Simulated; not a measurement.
Start of a relaxation of cubic HfO2 (1 1 1) on zinc-blende GaAs (1 1 1) (film strained to the substrate, faces as cut), prepared with a machine-learned potential:

```yaml
crystal:
  lattice:
    - [7.03696, 0.00000, 0.00662]
    - [-3.51848, 6.09419, -0.02738]
    - [-3.48948, 0.91294, 28.71341]
  atoms:
    - { symbol: As, position: [0.21386, 0.59927, 0.06453] }
    - { symbol: As, position: [0.59595, 0.89564, 0.06557] }
    - { symbol: As, position: [0.51423, 0.51058, 0.06659] }
    - { symbol: As, position: [0.49346, 0.64455, 0.18490] }
    - { symbol: As, position: [0.15045, 0.97862, 0.16691] }
    - { symbol: As, position: [0.81941, 0.31250, 0.17298] }
    - { symbol: As, position: [0.88621, 0.63286, 0.29031] }
    - { symbol: As, position: [0.53018, 0.96161, 0.28989] }
    - { symbol: As, position: [0.20021, 0.28923, 0.28842] }
    - { symbol: As, position: [0.25932, 0.60165, 0.41337] }
    - { symbol: As, position: [0.91122, 0.94205, 0.40078] }
    - { symbol: As, position: [0.58775, 0.28066, 0.40138] }
    - { symbol: Ga, position: [0.79003, 0.96809, 0.14686] }
    - { symbol: Ga, position: [0.47790, 0.33422, 0.14739] }
    - { symbol: Ga, position: [0.15737, 0.64312, 0.14719] }
    - { symbol: Ga, position: [0.18998, 0.96527, 0.25483] }
    - { symbol: Ga, position: [0.85520, 0.29663, 0.26072] }
    - { symbol: Ga, position: [0.53587, 0.63168, 0.26957] }
    - { symbol: Ga, position: [0.55358, 0.93563, 0.37568] }
    - { symbol: Ga, position: [0.23648, 0.28188, 0.37353] }
    - { symbol: Ga, position: [0.92939, 0.62171, 0.37674] }
    - { symbol: Ga, position: [0.99763, 0.89531, 0.48393] }
    - { symbol: Ga, position: [0.44345, 0.17906, 0.47702] }
    - { symbol: Ga, position: [0.34601, 0.76599, 0.49804] }
    - { symbol: Hf, position: [0.69560, 0.27299, 0.60507] }
    - { symbol: Hf, position: [0.69113, 0.78591, 0.60902] }
    - { symbol: Hf, position: [0.19948, 0.22445, 0.61240] }
    - { symbol: Hf, position: [0.20912, 0.75358, 0.61115] }
    - { symbol: Hf, position: [0.06022, 0.89609, 0.71172] }
    - { symbol: Hf, position: [0.07310, 0.41996, 0.71281] }
    - { symbol: Hf, position: [0.57683, 0.86924, 0.71644] }
    - { symbol: Hf, position: [0.59311, 0.39283, 0.72171] }
    - { symbol: Hf, position: [0.44484, 0.53936, 0.81909] }
    - { symbol: Hf, position: [0.45287, 0.05714, 0.82014] }
    - { symbol: Hf, position: [0.96254, 0.50966, 0.82382] }
    - { symbol: Hf, position: [0.97528, 0.03086, 0.82720] }
    - { symbol: Hf, position: [0.81549, 0.16617, 0.92200] }
    - { symbol: Hf, position: [0.84432, 0.70187, 0.92723] }
    - { symbol: Hf, position: [0.33991, 0.15629, 0.92927] }
    - { symbol: Hf, position: [0.35885, 0.66605, 0.93696] }
    - { symbol: O, position: [0.40218, 0.73016, 0.56359] }
    - { symbol: O, position: [0.35751, 0.07771, 0.58430] }
    - { symbol: O, position: [0.91737, 0.55894, 0.57711] }
    - { symbol: O, position: [0.87219, 0.12228, 0.58356] }
    - { symbol: O, position: [0.16628, 0.45486, 0.64378] }
    - { symbol: O, position: [0.01875, 0.89075, 0.63233] }
    - { symbol: O, position: [0.52858, 0.46024, 0.60530] }
    - { symbol: O, position: [0.56380, 0.92954, 0.64284] }
    - { symbol: O, position: [0.76920, 0.35209, 0.67274] }
    - { symbol: O, position: [0.72221, 0.70210, 0.68693] }
    - { symbol: O, position: [0.30736, 0.19289, 0.68277] }
    - { symbol: O, position: [0.24134, 0.76668, 0.69054] }
    - { symbol: O, position: [0.54673, 0.09110, 0.75110] }
    - { symbol: O, position: [0.40062, 0.53486, 0.73810] }
    - { symbol: O, position: [0.91393, 0.09128, 0.71289] }
    - { symbol: O, position: [0.94383, 0.57168, 0.74843] }
    - { symbol: O, position: [0.15478, 0.99214, 0.78007] }
    - { symbol: O, position: [0.10507, 0.34188, 0.79451] }
    - { symbol: O, position: [0.69063, 0.83195, 0.78987] }
    - { symbol: O, position: [0.62426, 0.40496, 0.79776] }
    - { symbol: O, position: [0.92223, 0.72598, 0.85827] }
    - { symbol: O, position: [0.78396, 0.17593, 0.84605] }
    - { symbol: O, position: [0.29544, 0.72970, 0.82050] }
    - { symbol: O, position: [0.33086, 0.21467, 0.85608] }
    - { symbol: O, position: [0.53345, 0.61961, 0.88782] }
    - { symbol: O, position: [0.48629, 0.98578, 0.89905] }
    - { symbol: O, position: [0.06719, 0.47529, 0.89756] }
    - { symbol: O, position: [0.00689, 0.04578, 0.90242] }
    - { symbol: O, position: [0.30459, 0.36940, 0.96254] }
    - { symbol: O, position: [0.17634, 0.82974, 0.95403] }
    - { symbol: O, position: [0.69505, 0.36483, 0.94207] }
    - { symbol: O, position: [0.71247, 0.85704, 0.95954] }
```

Calculation: PBE (plane waves to 420 eV, PAW). No spin–orbit coupling; the runs are not spin-polarised. Its k-point mesh 4×4×1, Fermi–Dirac width 0.05 eV.

Held fixed: cell quantities a, b, gamma; free forces relaxed under 0.04 eV/Å.

Task: What does it relax into, and how much energy is released?

Result: The energy falls by 2.149 eV, and the end has space group P1.

```yaml
crystal:
  lattice:
    - [7.03429, -0.00041, 0.19395]
    - [-3.51821, 6.09423, -0.04609]
    - [-2.72364, 1.26596, 28.52467]
  atoms:
    - { symbol: As, position: [0.37199, 0.70058, 0.05863] }
    - { symbol: As, position: [0.77993, 0.93017, 0.06130] }
    - { symbol: As, position: [0.59780, 0.52125, 0.06185] }
    - { symbol: As, position: [0.58122, 0.68729, 0.18451] }
    - { symbol: As, position: [0.24548, 0.02165, 0.16862] }
    - { symbol: As, position: [0.91181, 0.35423, 0.17104] }
    - { symbol: As, position: [0.93307, 0.65478, 0.29201] }
    - { symbol: As, position: [0.59122, 0.99562, 0.29260] }
    - { symbol: As, position: [0.25575, 0.31883, 0.28712] }
    - { symbol: As, position: [0.27979, 0.61426, 0.41329] }
    - { symbol: As, position: [0.94254, 0.96373, 0.40419] }
    - { symbol: As, position: [0.60759, 0.29509, 0.41309] }
    - { symbol: Ga, position: [0.88479, 0.00773, 0.14525] }
    - { symbol: Ga, position: [0.57962, 0.38670, 0.14578] }
    - { symbol: Ga, position: [0.26158, 0.69110, 0.14417] }
    - { symbol: Ga, position: [0.25566, 0.99228, 0.25665] }
    - { symbol: Ga, position: [0.91883, 0.33133, 0.25842] }
    - { symbol: Ga, position: [0.59367, 0.66723, 0.26855] }
    - { symbol: Ga, position: [0.59282, 0.96749, 0.37980] }
    - { symbol: Ga, position: [0.28002, 0.29419, 0.37168] }
    - { symbol: Ga, position: [0.94528, 0.63032, 0.37907] }
    - { symbol: Ga, position: [0.93847, 0.89103, 0.49123] }
    - { symbol: Ga, position: [0.32261, 0.25918, 0.47339] }
    - { symbol: Ga, position: [0.26277, 0.77701, 0.49139] }
    - { symbol: Hf, position: [0.72243, 0.28413, 0.60121] }
    - { symbol: Hf, position: [0.71833, 0.78678, 0.58164] }
    - { symbol: Hf, position: [0.20567, 0.23588, 0.60630] }
    - { symbol: Hf, position: [0.21984, 0.77096, 0.60410] }
    - { symbol: Hf, position: [0.07504, 0.89851, 0.71646] }
    - { symbol: Hf, position: [0.07600, 0.40863, 0.70437] }
    - { symbol: Hf, position: [0.57893, 0.88120, 0.70357] }
    - { symbol: Hf, position: [0.57869, 0.39336, 0.71903] }
    - { symbol: Hf, position: [0.43723, 0.52302, 0.83120] }
    - { symbol: Hf, position: [0.44616, 0.02256, 0.81623] }
    - { symbol: Hf, position: [0.94284, 0.50964, 0.82391] }
    - { symbol: Hf, position: [0.94083, 0.01608, 0.82966] }
    - { symbol: Hf, position: [0.80245, 0.15510, 0.93270] }
    - { symbol: Hf, position: [0.80389, 0.65266, 0.93164] }
    - { symbol: Hf, position: [0.30014, 0.14390, 0.93101] }
    - { symbol: Hf, position: [0.30393, 0.64085, 0.94974] }
    - { symbol: O, position: [0.39136, 0.72329, 0.54911] }
    - { symbol: O, position: [0.39393, 0.09960, 0.58040] }
    - { symbol: O, position: [0.90619, 0.58891, 0.57094] }
    - { symbol: O, position: [0.88653, 0.14864, 0.57101] }
    - { symbol: O, position: [0.10788, 0.43917, 0.63196] }
    - { symbol: O, position: [0.01672, 0.90774, 0.62028] }
    - { symbol: O, position: [0.53278, 0.47525, 0.60662] }
    - { symbol: O, position: [0.57479, 0.88865, 0.63138] }
    - { symbol: O, position: [0.72624, 0.28764, 0.67226] }
    - { symbol: O, position: [0.75741, 0.71147, 0.69524] }
    - { symbol: O, position: [0.27093, 0.21203, 0.68063] }
    - { symbol: O, position: [0.22778, 0.77188, 0.67856] }
    - { symbol: O, position: [0.45580, 0.04222, 0.74318] }
    - { symbol: O, position: [0.39126, 0.55729, 0.72961] }
    - { symbol: O, position: [0.90781, 0.08560, 0.72351] }
    - { symbol: O, position: [0.94182, 0.52849, 0.74680] }
    - { symbol: O, position: [0.08881, 0.90335, 0.78767] }
    - { symbol: O, position: [0.11364, 0.33394, 0.80533] }
    - { symbol: O, position: [0.63158, 0.84734, 0.79996] }
    - { symbol: O, position: [0.58294, 0.38502, 0.79089] }
    - { symbol: O, position: [0.79616, 0.65601, 0.85735] }
    - { symbol: O, position: [0.75382, 0.18595, 0.85011] }
    - { symbol: O, position: [0.26814, 0.70417, 0.83663] }
    - { symbol: O, position: [0.31290, 0.15922, 0.85753] }
    - { symbol: O, position: [0.42932, 0.50847, 0.90207] }
    - { symbol: O, position: [0.46358, 0.95918, 0.91654] }
    - { symbol: O, position: [0.00139, 0.48525, 0.90715] }
    - { symbol: O, position: [0.95675, 0.01091, 0.90079] }
    - { symbol: O, position: [0.14241, 0.28719, 0.96745] }
    - { symbol: O, position: [0.11643, 0.81393, 0.96126] }
    - { symbol: O, position: [0.63630, 0.32515, 0.95507] }
    - { symbol: O, position: [0.65909, 0.79276, 0.96390] }
```
